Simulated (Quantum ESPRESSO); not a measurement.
## Several settings converged on CoF₂ (rutile type, lowered to Cmm2 by one displaced Co atom; 6 atoms in the cell)

```
CoF2
1.0
    4.62030     0.00000     0.00000
    0.00000     4.62030     0.00000
    0.00000     0.00000     3.18316
Co F
2 4
Direct
  0.00000   0.00000   0.01571
  0.50000   0.50000   0.50000
  0.30434   0.30434   0.00000
  0.69566   0.69566   0.00000
  0.19566   0.80434   0.50000
  0.80434   0.19566   0.50000
```
Moments meant for the start (each program seeds them in its own way; μB, in the order of the atoms Co Co F F F F): 3.0 3.0 0.0 0.0 0.0 0.0.

Base method: LDA (PZ), GBRV 1.5 ultrasoft (LDA) pseudopotentials (plane waves; Quantum ESPRESSO).

Base settings: ecutwfc = 50 Ry; ecutrho = 400 Ry; occupations = smearing; smearing = fd; degauss = 0.000734986 Ry; nspin = 2; potentials = {Co: co_lda_v1.2.uspp.F.UPF, F: f_lda_v1.4.uspp.F.UPF}; K_POINTS = automatic 3 3 4 0 0 0; conv_thr = 1e-09 Ry; mixing_beta = 0.4.

The count of work is k-points × plane waves × bands × iterations; it is no time. 

**The k-point mesh**

The second cell is the first with its lattice scaled by 0.98.

Only quantities that move along the ladder and can be compared are tabulated.

```csv
K_POINTS,free energy less the last step's (meV/atom),energy of the compressed cell less the first (meV/atom),pressure (GPa),largest difference of a force vector from the last step's (eV/Å),count of work / last
automatic 1 1 2 0 0 0,49.80,-16.04,-7.74,0.245,0.12
automatic 2 2 3 0 0 0,3.47,-14.41,-7.44,0.041,0.34
automatic 3 3 4 0 0 0,0.31,-14.62,-7.49,0.031,0.63
automatic 3 3 5 0 0 0,-0.13,-14.81,-7.53,0.002,0.60
automatic 4 4 5 0 0 0,0.00,-14.74,-7.51,0.000,1.0
```

Coarsest K_POINTS that holds the forces within 0.005 eV/Å of the last step, with all finer ones: automatic 3 3 5 0 0 0; the step before is off by 0.031 eV/Å.

Coarsest K_POINTS that holds the free energy within 2 meV/atom of the last step, with all finer ones: automatic 3 3 4 0 0 0; the step before is off by 3.5 meV/atom.

Coarsest K_POINTS that holds the pressure within 0.2 GPa of the last step, with all finer ones: automatic 2 2 3 0 0 0, at 0.34 of the last step's count of work; the step before is off by 0.23 GPa.

The energy difference between the two cells stays within 1 meV/atom of the last step's from automatic 2 2 3 0 0 0 on, the total only from automatic 3 3 4 0 0 0 on: much of the error is common to both cells and cancels.

**The k-point mesh at a smearing width of 0.02 eV**

In this ladder: degauss = 0.00147 Ry.

Only quantities that move along the ladder and can be compared are tabulated.

| K_POINTS | largest difference of a force vector from the last step's (eV/Å) | count of work / last |
|---|---|---|
| automatic 3 3 4 0 0 0 | 0.017 | 0.13 |
| automatic 4 4 5 0 0 0 | 0.002 | 0.21 |
| automatic 6 6 8 0 0 0 | 0.001 | 0.78 |
| automatic 7 7 9 0 0 0 | 0.000 | 1.0 |

Coarsest K_POINTS that holds the forces within 0.01 eV/Å of the last step, with all finer ones: automatic 4 4 5 0 0 0, at 0.21 of the last step's count of work; the step before is off by 0.017 eV/Å.

On the base run: the starting cell comes from a database of computed structures (which also holds hypothetical and non-ambient phases and stackings), without a prior relaxation at this level. Its lattice was rescaled by up to half a per cent. One atom was moved a little off its site on purpose. The runs start from ferromagnetic moments, whereas real CoF₂ is an antiferromagnetic insulator at low temperature; other orders were not searched systematically, and the mesh that the antiferromagnet needs may differ. In the base run, with a pressure of about -7 GPa the cell is away from its equilibrium volume at this level. Without a gap this mesh is coarse (it stands for a supercell whose shortest vector is 13 Å).
